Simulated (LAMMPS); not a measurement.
MD of Cu (fcc) with 90 % of Cu sites Ta at zero pressure over temperature, 2048 atoms; each row names its start.

Computed with classical MD, pair style eam/alloy, file CuTa.eam.alloy; code LAMMPS.

```
T (K), start                                                                    state                    volume                  enthalpy  first peak of g(r), Cu-Ta  coordination number of Cu by Ta                        D(Cu)                        D(Ta)
-------------  ----------------------------------------------------------------------  ------------------------  ------------------------  -------------------------  -------------------------------  ---------------------------  ---------------------------
300, crystal   solid that has left the starting structure; no diffusion seen in 30 ps  17.5406 ± 0.0003 Å³/atom  -7.5858 ± 0.0001 eV/atom         2.79 Å, height 6.4         7.43 (counted to 3.06 Å)                            -                            -
2170, crystal  solid that has left the starting structure; no diffusion seen in 30 ps  18.0851 ± 0.0009 Å³/atom  -7.0832 ± 0.0008 eV/atom         2.78 Å, height 2.7         12.8 (counted to 3.98 Å)                            -                            -
2940, melt                                                                     liquid    18.702 ± 0.002 Å³/atom  -6.6322 ± 0.0009 eV/atom         2.66 Å, height 2.5         12.1 (counted to 3.94 Å)    (3.8 ± 0.2) × 10^-5 cm²/s  (2.57 ± 0.03) × 10^-5 cm²/s
3560, melt                                                                     liquid    19.074 ± 0.004 Å³/atom    -6.436 ± 0.001 eV/atom         2.62 Å, height 2.2         11.4 (counted to 3.86 Å)    (5.9 ± 0.5) × 10^-5 cm²/s    (4.9 ± 0.1) × 10^-5 cm²/s
4340, melt                                                                     liquid    19.593 ± 0.004 Å³/atom    -6.193 ± 0.001 eV/atom         2.64 Å, height 2.2         11.5 (counted to 3.94 Å)  (1.10 ± 0.07) × 10^-4 cm²/s    (7.9 ± 0.3) × 10^-5 cm²/s
```

Caution (rows 300, crystal; 2170, crystal): the fcc starting cell has turned into bcc, so these rows describe a bcc solid solution. Its random arrangement of Cu and Ta is imposed, and need not be a phase that exists in equilibrium. The coordination number counts only the first bcc shell at 300 K but the first two shells at 2170 K, so its rise is no change of structure.

Caution (rows 2940, melt; 3560, melt; 4340, melt): a run this short can hold a crystal over, or a liquid under, the potential's own melting point, which these runs don't give.

States go by the mean squared displacement: a species diffuses where it passes 1.5 Å², still rises and gives D over 1e-6 cm²/s; a crystal has left its structure where atoms lie 0.35 Å off their sites on average or a cubic box changes its shape by 3 %, or the axial ratios of another lie 8 % off the starting cell's, which the potential's own relaxation can also do.

Errors of D are the spread over four groups of atoms in one short run; a floor of about 5 %, a picked value, is safer.

Errors shown are sampling errors alone.
